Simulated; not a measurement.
## Carrier properties of BaTiO3 under load (space group Cmmm)

Data:

```
CELL_PARAMETERS angstrom
      3.96428    -0.00783     0.00000
     -0.00783     3.96428     0.00000
      0.00000     0.00000     3.97371
ATOMIC_POSITIONS crystal
  Ba 0.50000 0.50000 0.50000
  Ti 0.00000 0.00000 0.00000
  O  0.50000 0.00000 0.00000
  O  0.00000 0.50000 0.00000
  O  0.00000 0.00000 0.50000
```

The numbers are results of PBEsol with spin-orbit coupling, rigid bands (plane waves, PAW), not measurements. Condition of this run: uniaxial stress along [110] of 1 GPa (compression positive) (the target of the relaxation). Geometry: cell and atoms relaxed with PBEsol, then loaded as said.

```yaml
band_gap: 1.80 eV
electron conductivity mass (300 K, dilute): 0.71 (x), 0.71 (y), 0.66 (z) mₑ
hole conductivity mass (300 K, dilute): 1.80 (x), 1.80 (y), 2.0 (z) mₑ
effective density of states N_c (300 K): 5.3e19 cm⁻³
effective density of states N_v (300 K): 3.2e20 cm⁻³
density_of_states_mass_electrons: 1.65 mₑ
density_of_states_mass_holes: 5.5 mₑ
Seebeck coefficient, n-type 1e19 cm⁻³, 300 K: -405 μV/K
Seebeck coefficient, p-type 1e19 cm⁻³, 300 K: 549 μV/K
```

Rigid bands; masses and Seebeck coefficients take one relaxation time τ for all states and one kind of carrier; polarons and phonon drag are left out.

BaTiO3 under load (space group Cmmm) is not the form stable at room temperature and pressure; it is a metastable, high-pressure, high- or low-temperature or hypothetical form.
